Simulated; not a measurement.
A run: TiAl with a change (uniaxial strain ε_yy = +5.87 %); PBE (plane waves to 420 eV, PAW, no spin-orbit coupling).

Input:

Input:
```yaml
crystal:
  lattice:
    - [2.8242599854, 0, 0]
    - [0, 2.9900440465, 0]
    - [0, 0, 4.0707913481]
  atoms:
    - { symbol: Al, position: [0.5, 0.5, 0.5] }
    - { symbol: Ti, position: [0, 0, 0] }
basis: { ecutwfc: 420, ecutrho_ratio: 4, xc_grid: 2, fft_grid_basis: typed }
kpoints: { mp_grid: { grid: [16, 16, 12] } }
hamiltonian:
  xc: pbe
  dispersion: none
  pseudopotentials: { kind: paw }
scf: { occupations: { method: fermi_dirac, width: 0.05 }, convergence: { dr2_threshold: 0.0000000002 } }
relax: { f_tol: 0.005, max_steps: 50 }
output: { forces: true, stress: true }
checkpoint: { write: state.ck, write_every: 1000 }
```

Output (explanatory and most iteration lines left out):

```
Relaxation: its limit of steps is 50 (relax.max_steps)
Pseudopotential: Al, paw, valence charge 3
Pseudopotential: Ti, paw, valence charge 12
Crystal: 2 atoms, lattice volume = 34.376 Å³
Basis set: ecut = 420 eV, 677 PW (Γ), exchange–correlation on 40×40×60 points (8 copies of the dense FFT grid, shifted against one another)
Bands: 12, of which v1, the nominal top of the filled ones, is band 8 counted from 1 (7 counted from 0)
Symmetry: 8 space group operations
Space group: Pmmm (ITA 47), of the structure as read, at distance tolerance 3.3e-5 Å
k-points: 567 of 3072
Functional: x = pbe(κ = 0.804, μ = 0.2195149727645171), c = pbe(β = 0.06672455060314922)
SCF iter   1: F=—  HF=-3037.928116 eV  |F-HF|=—  |Δ(HF+E_count)|=         —  Δρ=3.17e-3  dr2=2.23e-3  ethr=1.77e-3  ⟨swp⟩=5.0  Hψ=34553  notcnv=0
SCF iter   2: F=—  HF=-3037.927936 eV  |F-HF|=—  |Δ(HF+E_count)|=   1.80e-4  Δρ=1.75e-3  dr2=8.78e-4  ethr=1.48e-5  ⟨swp⟩=1.2  Hψ=11499  notcnv=0
SCF 1 converged in 7 iterations: F = -3037.927974 eV  dr2 = 9.04e-12
relax step   1: F+E_penalty+E_count = -3037.92797418 eV  Δ(F+E_penalty+E_count) = +0.000e0 eV  max|allowed force component| = 3.944e-31 eV/Å  Δτ_max = 0.0000 Å  (7 SCF iters, accepted)
SCF converged after 7 iterations
Free energy (F): -3037.927974 eV
Internal energy: -3037.912444 eV  (E = F + TS)
E sigma→0 (E₀):  -3037.920209 eV
Entropy (-TS):   -0.015530 eV (-7.765 meV/atom)
Fermi energy:    10.275274 eV
--- Forces (eV/Å), atoms counted from 1 ---
  atom   1  Al    -0.00000000     0.00000000     0.00000000
  atom   2  Ti     0.00000000     0.00000000     0.00000000
--- Stress (GPa, compression-positive) ---
       -3.171285       0.000000      -0.000000
        0.000000      -9.373695      -0.000000
       -0.000000      -0.000000      -4.320837
  P = ⅓ Tr σ = -5.6219 GPa (-56.219 kbar)
--- Relaxed structure (1 steps of the walk, 1 accepted, 0 SCFs on fresh bases) ---
  atoms:
    - { symbol: Al, position: [0.5000000000000001, 0.5, 0.5000000000000001] }
    - { symbol: Ti, position: [0.0, 0.0, 0.0] }
```

Without a gap, meshes like the base's 16×16×12 leave anisotropic stresses uncertain by several tenths of a GPa, and small strain energies with them. Whether these cells are dynamically stable was not tested. All final runs are without spin polarisation. The cell was made from TiAl (space group P4/mmm, No. 123) by this change: uniaxial strain ε_yy = +5.87 %.
